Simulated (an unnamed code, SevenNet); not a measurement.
# LaBr₃ (P6₃/m, No. 176): properties by level of theory

| level (code) | equilibrium lattice constant a (Å) | lattice parameter c (Å) |
|---|---|---|
| SevenNet-0 | 8.126 | 4.518 |
| PBE-D4 (unnamed code) | 7.951 | 4.495 |
| r²SCAN+rVV10 (unnamed code) | 7.964 | 4.509 |
| HSE06 (unnamed code) | 8.071 | 4.505 |
| PBE0 (unnamed code) | 8.067 | 4.506 |

The unnamed code's density-functional and Hartree–Fock values are scalar-relativistic unless marked +SOC, with PAW data made under PBE.

The computed numbers hold no vibrational or temperature effects.

The unnamed code is an electronic-structure program.
